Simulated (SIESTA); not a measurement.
## Short convergence ladders for La₂O₃ (P3m1, 5 atoms in the cell)

```
CELL_PARAMETERS angstrom
      1.97985    -3.42920     0.00000
      1.97985     3.42920     0.00000
      0.00000     0.00000     6.16065
ATOMIC_POSITIONS crystal
  La 0.33333 0.66667 0.25512
  La 0.66667 0.33333 0.75300
  O  0.00000 0.00000 0.00000
  O  0.33333 0.66667 0.64700
  O  0.66667 0.33333 0.35300
```

Base method: GGA PBE, numerical atomic orbitals DZP, PseudoDojo PBE standard norm-conserving potentials (rewritten from UPF to PSML) (SIESTA).

Base settings: XC.functional = GGA; XC.authors = PBE; potentials = PseudoDojo PBE standard; PAO.BasisSize = DZP; PAO.EnergyShift = 0.01 Ry; MeshCutoff = 400 Ry; kgrid.MonkhorstPack = 3 3 2; OccupationFunction = FD; ElectronicTemperature = 0.05 eV; MaxSCFIterations = 150.

Core times come from one kind of shared machine, to one figure; runs under 30 s give none.

**The cutoff for other potential files**

Level: DFT, GGA PBE, numerical atomic orbitals DZP, PseudoDojo PBE stringent norm-conserving potentials (rewritten from UPF to PSML).

In this ladder: pseudopotentials = PseudoDojo PBE stringent.

The k-point mesh stays at the base's, so the ladder's end is converged at best in this setting alone.

Only quantities that move along the ladder and can be compared are tabulated; the gap is left out on so coarse a mesh.

```tsv
MeshCutoff	free energy less the last step's (meV/atom)	largest difference of a force vector from the last step's (eV/Å)	core time / last (rough)
180 Ry (182 Ry used)	2.78	0.032	–
220 Ry (241 Ry used)	1.87	0.013	–
280 Ry (298 Ry used)	1.47	0.011	0.4
340 Ry (376 Ry used)	0.86	0.008	0.4
400 Ry (466 Ry used)	0.33	0.006	0.6
600 Ry (671 Ry used)	0.09	0.006	0.7
800 Ry (846 Ry used)	0.00	0.000	1
```

Coarsest MeshCutoff that holds the free energy within 1 meV/atom of the last step, with all finer ones: 340 Ry (376 Ry used), at about 0.4 of the last step's time; the step before is off by 1.5 meV/atom.

**The setting basis size**

Level: DFT, GGA PBE, numerical atomic orbitals TZP, PseudoDojo PBE standard norm-conserving potentials (rewritten from UPF to PSML).

Moved along: PAO.BasisSize.

The second cell is the first with its lattice scaled by 0.98.

The mesh stays at the base's, so the ladder's end is converged at best in this setting alone.

The sets are ordered by size and need not be nested.

Only quantities that move along the ladder and can be compared are tabulated; the gap is left out on so coarse a mesh.

```csv
basis (functions),energy of the compressed cell less the first (meV/atom),pressure (GPa),largest difference of a force vector from the last step's (eV/Å),core time / last (rough)
SZ (32),0.04,-5.08,0.033,–
SZP (53),59.25,4.82,0.048,0.6
DZ (56),32.63,0.26,0.074,0.4
DZP (77),40.68,1.95,0.037,0.8
TZP (101),38.08,1.58,0.000,1
```

Coarsest basis (functions) that holds the forces within 0.02 eV/Å: not settled: the last two steps still differ by 0.037 eV/Å, over half the tolerance, so the ladder does not show it.

Coarsest basis (functions) that holds the energy of the compressed cell less the first within 2 meV/atom: not settled: the last two steps still differ by 2.6 meV/atom, over half the tolerance, so the ladder does not show it.

Coarsest basis (functions) that holds the pressure within 1 GPa of the last step, with all finer ones: DZP (77); the step before is off by 1.3 GPa.

On the base run: the starting cell has typed, rounded lattice constants, without a prior relaxation at this level. Its lattice was rescaled by up to half a per cent. One atom was moved a little off its site on purpose. Values carry the incompleteness of an atom-centred basis.

Left out of this page: 1 run of the series failed or unconverged.
